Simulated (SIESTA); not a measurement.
Input and output of a self-consistent single point for Fe2O3 (R-3c, 10 atoms in the cell) (SIESTA)

Method: GGA PBE+U, numerical atomic orbitals DZP, PseudoDojo PBE standard norm-conserving potentials (rewritten from UPF to PSML) (SIESTA).

This input was run:

```
# files in the folder: Fe.psml O.psml (PseudoDojo PBE standard)
SystemName  Fe2O3
SystemLabel Fe2O3

NumberOfAtoms                10
NumberOfSpecies              2
%block ChemicalSpeciesLabel
  1 26 Fe
  2 8 O
%endblock ChemicalSpeciesLabel
LatticeConstant              1.0 Ang
%block LatticeVectors
     2.547732000    1.470934000    4.594647000
    -2.547732000    1.470934000    4.594647000
     0.000000000   -2.941868000    4.594647000
%endblock LatticeVectors
AtomicCoordinatesFormat      ScaledCartesian
%block AtomicCoordinatesAndAtomicSpecies
     0.000000000    0.000000000   11.782788446  1
     0.000000000    0.000000000    2.001152554  1
     0.000000000    0.000000000    8.893123054  1
     0.000000000   -0.000000000    4.890817946  1
    -0.778077353    1.594198269    5.743308750  2
     0.778077353   -1.594198269    8.040632250  2
    -0.991577294   -1.470934000    5.743308750  2
     0.991577294    1.470934000    8.040632250  2
     1.769654647   -0.123264269    5.743308750  2
    -1.769654647    0.123264269    8.040632250  2
%endblock AtomicCoordinatesAndAtomicSpecies

XC.functional                GGA
XC.authors                   PBE
PAO.BasisSize                DZP
PAO.EnergyShift              0.01 Ry
MeshCutoff                   300 Ry
%block kgrid.MonkhorstPack
    4   0   0  0.0
    0   4   0  0.0
    0   0   4  0.0
%endblock kgrid.MonkhorstPack
OccupationFunction           MP
OccupationMPOrder            0
ElectronicTemperature        0.272 eV
Spin                         polarized
%block DM.InitSpin
  1 +4.00
  2 +4.00
  3 +4.00
  4 +4.00
  5 +0.00
  6 +0.00
  7 +0.00
  8 +0.00
  9 +0.00
  10 +0.00
%endblock DM.InitSpin
DFTU.ProjectorGenerationMethod 2
DFTU.CutoffNorm              0.9
DFTU.FirstIteration          true
%block DFTU.proj
  Fe 1
  n=3 2
  5.30 0.00
  0.00 0.00
%endblock DFTU.proj

MaxSCFIterations             150
SCF.Mixer.Method             Pulay
SCF.Mixer.Weight             0.1
SCF.Mixer.History            6
SCF.DM.Tolerance             1.0E-05
Diag.ParallelOverK           true
WriteForces                  true
Charge.Mulliken              end
```

Output (repeated stretches shortened):

```
reinit: Reading from file input.fdf

reinit: System Name: Fe2O3
reinit: System Label: Fe2O3

NOTE on units for spin output:
{S} is the spin magnetic moment, in units of the Bohr magneton,
assuming a g-factor for the electron spin of exactly 2.
The spin magnetic moment is then numerically equal to the charge inbalance,
in units of electrons, between the spin-up and -down channels.

coor:   Atomic-coordinates input format  =     Cartesian coordinates
coor:                                          (in units of alat)

siesta: Atomic coordinates (Bohr) and species
siesta:      0.00000   0.00000  22.26624  1        1
siesta:      0.00000   0.00000   3.78163  1        2
siesta:      0.00000   0.00000  16.80557  1        3
siesta:      0.00000  -0.00000   9.24231  1        4
siesta:     -1.47035   3.01260  10.85328  2        5
siesta:      1.47035  -3.01260  15.19459  2        6
siesta:     -1.87381  -2.77966  10.85328  2        7
siesta:      1.87381   2.77966  15.19459  2        8
siesta:      3.34416  -0.23294  10.85328  2        9
siesta:     -3.34416   0.23294  15.19459  2       10

siesta: System type = bulk

initatomlists: Number of atoms, orbitals, and projectors:     10   154   150

siesta: ******************** Simulation parameters ****************************
redata: Spin configuration                          = collinear
redata: Time-Reversal Symmetry                      = T
redata: Number of Atomic Species                    =        2
redata: Mesh Cutoff                                 =   300.0000 Ry
redata: Net charge of the system                    =     0.0000 |e|
redata: Min. number of SCF Iter                     =        0
redata: Max. number of SCF Iter                     =      150
redata: SCF convergence failure will abort job
redata: SCF mix quantity                            = Hamiltonian
redata: Mix DM or H after convergence               =   F
   [... lines left out ...]
superc: Number of atoms, orbitals, and projectors:   1250  19250  18750

                        Single-point calculation

superc: Internal auxiliary supercell:     5 x     5 x     5  =     125
superc: Number of atoms, orbitals, and projectors:   1250  19250  18750

outcell: Unit cell vectors (Ang):
        2.547732    1.470934    4.594647
       -2.547732    1.470934    4.594647
        0.000000   -2.941868    4.594647

outcell: Cell vector modules (Ang)   :    5.455764    5.455764    5.455765
outcell: Cell angles (23,13,12) (deg):     55.6769     55.6769     55.6769
outcell: Cell volume (Ang**3)        :    103.3119
new_DM -- step:     1
Initializing Density Matrix...

Attempting to read DM from file... Failed...
DM filled with atomic data (user-defined):

InitMesh: MESH = 48 x 48 x 48 = 110592
InitMesh: Mesh cutoff (required, used) =   300.000   301.634 Ry
hubbard_term: recalculating local occupations    1
hubbard_term: maximum change in local occup.    0.932867
hubbard_term: recalculating Hamiltonian

stepf: Methfessel-Paxton step function
       Using Hermite-Gauss polynomials of order  0
hubbard_term: recalculating local occupations    1
hubbard_term: maximum change in local occup.    0.172548
hubbard_term: recalculating Hamiltonian
        iscf     Eharris(eV)        E_KS(eV)     FreeEng(eV)     dDmax    Ef(eV) dHmax(eV)
   scf:    1   -16208.778883   -16287.387308   -16287.387308  0.790410 -1.786767 19.248287
     spin moment: {S} , |S| = {        0.0        0.0   20.00000 }    20.00000
   scf:    2   -16320.481259   -16304.802557   -16304.802557  0.111560 -2.194031 14.785458
     spin moment: {S} , |S| = {        0.0        0.0   20.00000 }    20.00000
   scf:    3   -16314.279771   -16324.625023   -16324.742890  0.276962 -3.648615  4.157459
     spin moment: {S} , |S| = {        0.0        0.0   19.61516 }    19.61516
   scf:    4   -16280.234940   -16312.234518   -16312.234518  0.172558 -2.659387 11.042978
     spin moment: {S} , |S| = {        0.0        0.0   20.00000 }    20.00000
   scf:    5   -16333.013588   -16326.745141   -16326.745168  0.170610 -3.823439  1.551011
     spin moment: {S} , |S| = {        0.0        0.0   19.99997 }    19.99997
   scf:    6   -16320.973804   -16325.708673   -16325.715093  0.083521 -4.231074  4.480684
   [... lines left out ...]
hubbard_term: maximum change in local occup.    0.000279
   scf:   28   -16326.617151   -16326.617151   -16326.617156  0.000024 -3.899678  0.000379
     spin moment: {S} , |S| = {        0.0        0.0   19.99999 }    19.99999
hubbard_term: recalculating local occupations   22
hubbard_term: maximum change in local occup.    0.000279
   scf:   29   -16326.617165   -16326.617165   -16326.617170  0.000013 -3.899680  0.000442
     spin moment: {S} , |S| = {        0.0        0.0   19.99999 }    19.99999
hubbard_term: recalculating local occupations   23
hubbard_term: maximum change in local occup.    0.000281
   scf:   30   -16326.617170   -16326.617170   -16326.617175  0.000028 -3.899561  0.000154
     spin moment: {S} , |S| = {        0.0        0.0   19.99999 }    19.99999
hubbard_term: recalculating local occupations   24
hubbard_term: maximum change in local occup.    0.000281
   scf:   31   -16326.617168   -16326.617168   -16326.617173  0.000001 -3.899562  0.000130
     spin moment: {S} , |S| = {        0.0        0.0   19.99999 }    19.99999
SCF Convergence by DM+H criterion
max |DM_out - DM_in|         :     0.0000007477
max |H_out - H_in|      (eV) :     0.0001300791
DFT+U population converged by dTol_pop criteria:
max |pop(DFT+U)_i - pop(DFT+U)_j|:     0.0002811490
SCF cycle converged after 31 iterations

Using DM_out to compute the final energy and forces
hubbard_term: recalculating local occupations   25
hubbard_term: maximum change in local occup.    0.000281
hubbard_term: recalculating Hamiltonian and forces

siesta: E_KS(eV) =           -16326.6163

siesta: E_KS - E_eggbox =    -16326.6163

siesta: Atomic forces (eV/Ang):
     1    0.000001    0.000000   -0.040812
     2   -0.000001   -0.000000    0.040812
     3    0.000001   -0.000000    0.040812
     4   -0.000001    0.000000   -0.040812
     5    0.152827    0.264704   -0.000000
     6   -0.152827   -0.264704    0.000000
     7   -0.305653    0.000000    0.000000
     8    0.305653   -0.000000   -0.000000
     9    0.152827   -0.264704    0.000000
    10   -0.152827    0.264704   -0.000000
   Tot    0.000000    0.000000   -0.000000
   Max    0.305653
   Res    0.137502    sqrt( Sum f_i^2 / 3N )
   Max    0.305653    constrained

Stress tensor Voigt[x,y,z,yz,xz,xy] (kbar):      -86.83      -86.83      -63.95        0.00        0.00        0.00
(Free)E + p*V (eV/cell)   -16321.5092
Target enthalpy (eV/cell)   -16326.6163

siesta: Program's energy decomposition (eV):
siesta: Ebs     =     -2966.586860
siesta: Eions   =     23624.612928
siesta: Ena     =      2881.610248
siesta: Ekin    =      8071.933998
siesta: Enl     =     -1188.217068
siesta: Eso     =         0.000000
siesta: Edftu   =         7.166286
siesta: DEna    =       135.870932
siesta: DUscf   =         9.268387
siesta: DUext   =         0.000000
siesta: Ex      =     -2476.308680
siesta: Ec      =      -143.327513
siesta: Exc     =     -2619.636192
siesta: Eharris =    -16326.617168
siesta: Etot    =    -16326.616337
siesta: FreeEng =    -16326.616342

siesta: Atomic forces (eV/Ang):
siesta:      1    0.000001    0.000000   -0.040812
siesta:      2   -0.000001   -0.000000    0.040812
siesta:      3    0.000001   -0.000000    0.040812
   [... lines left out ...]
siesta: Cell volume =        103.311895 Ang**3
siesta:          79.20291054         71.02179871  kBar
   [... lines left out ...]
   3  5.277   0.990   0.304  -0.080   0.995   0.998   0.995   0.134   0.146
              0.134   0.138   0.191   0.088   0.191   0.138  -0.016  -0.020

             -0.013  -0.020  -0.016
   4  5.277   0.990   0.304  -0.080   0.995   0.998   0.995   0.134   0.146
              0.134   0.138   0.191   0.088   0.191   0.138  -0.016  -0.020

             -0.013  -0.020  -0.016

Species: O
Atom  Qatom  Qorb
               2s      2s      2py     2pz     2px     2py     2pz     2px
               3Pdxy   3Pdyz   3Pdz2   3Pdxz   3Pdx2-y2
   5  3.149   0.859   0.005   0.847   0.864   0.861  -0.096  -0.106  -0.098
              0.003   0.003   0.003   0.003   0.003
   6  3.149   0.859   0.005   0.847   0.864   0.861  -0.096  -0.106  -0.098
   [... 9 lines left out ...]

mulliken: Qtot =       40.000

Mulliken Atomic Populations:
Atom #   charge [q] valence [e]      Sz [e]  Species
     1     1.007050   14.992950    4.439707  Fe
     2     1.007050   14.992950    4.439707  Fe
     3     1.007050   14.992950    4.439707  Fe
     4     1.007050   14.992950    4.439707  Fe
     5    -0.671367    6.671367    0.373528  O
     6    -0.671367    6.671367    0.373528  O
     7    -0.671367    6.671367    0.373528  O
     8    -0.671367    6.671367    0.373528  O
     9    -0.671367    6.671367    0.373528  O
    10    -0.671367    6.671367    0.373528  O
 Total     0.000000               19.999994
```

The run converged in 31 iterations.

The starting cell comes from a database of computed structures (which also holds hypothetical and non-ambient phases and stackings), without a prior relaxation at this level. Its lattice was rescaled by a random factor within 2.5 % of one. All Fe moments were started parallel and the run stayed ferromagnetic (20 μB per cell), whereas hematite's ground state is antiferromagnetic, so the energy, forces and stress here are not those of the ground state. With U or open f shells several self-consistent states can exist. Values carry the incompleteness of an atom-centred basis. With a pressure of about 8 GPa the cell is away from its equilibrium volume at this level.

Cost on one core of a shared machine: roughly 3 min.
